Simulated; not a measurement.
Start from a 12-atom supercell of Ag in the fcc (Cu type) structure (space group Fm-3m, No. 225; a = 4.149 Å) at its relaxed geometry.

(Cell as relaxed with PBE.)

Levels (PAW): PBE (420 eV, no SOC); r2SCAN (500 eV, without spin-orbit coupling).

Each level relaxes its own structure.

Modification: a neutral H interstitial (started 2.07 Å from the nearest host atom), atoms relaxed at fixed cell, starting from a slightly rattled geometry.

```json
[
 {"quantity": "pressure", "PBE": "1.2 GPa", "r2SCAN": "1.5 GPa"},
 {"quantity": "largest displacement of a host atom from its site in the perfect cell", "PBE": "0.03 Å", "r2SCAN": "0.04 Å"},
 {"quantity": "final site of the added atom", "PBE": "6 Ag at 2.09–2.12 Å (octahedral)", "r2SCAN": "6 Ag at 2.08–2.10 Å (octahedral)"}
]
```

PBE's pressure lies 0.3 GPa below r2SCAN's; they agree on the final site of the added atom (octahedral). Neither level is exact; r2SCAN is the comparison here, not a measurement.

The cell is small, so the values are those of an ordered compound at a high defect concentration; dilute-limit values will differ. The final runs are not spin-polarised.
